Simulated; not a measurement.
Where the default PAW files enter, the runs use the earlier of the program's two default sets.

Here is the system:

```xyz
4
Lattice="3.1889 0.0000 0.0000 0.0000 5.1924 0.0000 1.5945 0.0000 2.7617" Properties=species:S:1:pos:R:3 pbc="T T T"
Ga     3.1889     2.6010     1.8411
Ga     1.5945     0.0048     0.9206
N      3.1889     0.6443     1.8411
N      1.5945     3.2404     0.9206
```

Space group of this cell: P6_3mc, wurtzite. The cell is taken as given; by r2SCAN its mean pressure is -1.0 GPa.

Computed with r2SCAN (plane waves, PAW).

The current runs along the normal of the first two printed vectors; no spin-orbit coupling. Scaled by the factor s: all lengths (ions clamped). The meshes follow the cell: 12×6×12 and 10×6 across at s = 0.98, 12×6×12 and 10×6 across at s = 1.00, 10×6×10 and 10×6 across at s = 1.02.

| s | mean pressure (GPa) | slowest mid-gap decay constant κ (1/Å) |
|---|---|---|
| 0.98 | 12.2 | 0.189 |
| 1.00 | -1.0 | 0.164 |
| 1.02 | -11.0 | ? |

Take the slope of the slowest mid-gap decay constant κ against ln s from the two given rows, extrapolate to s = 1.02, and say what the run there gives.

Slope = (0.189 − 0.164) / ln 0.98 = -1.24 1/Å. The line gives 0.164 + (-1.24) × ln 1.02 = 0.139 1/Å. The run gives 0.138 1/Å, 0.001 1/Å under the line, which is within the rounding of the given values.
